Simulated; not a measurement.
The starting structures come from a database of crystals and need not be the phases stable at ambient conditions.

By PBEsol, the system below comes out a metal.

Crystal: ZrN (P6_3/mmc, anti-NiAs type with N on the Ni sites and Zr on the As sites, not sure to be the ambient phase, 4 atoms a cell, 12.1 Å³ an atom, -6 GPa at this level); planes in its conventional cell.

Calculation: PBEsol (plane waves, PAW).

G/A = (e²/h) × open channels of both spins per area, as a mean over 0.1 eV about the Fermi level, without spin-orbit coupling, for the cells as given.

```csv
plane,area (Å²),G/A (10¹⁵ S/m²)
(001),8.8,0.94
(110),30.3,(withheld)
```

Problem. Complete the blanks.

Solution. 
- (110), G/A (10¹⁵ S/m²): 0.35
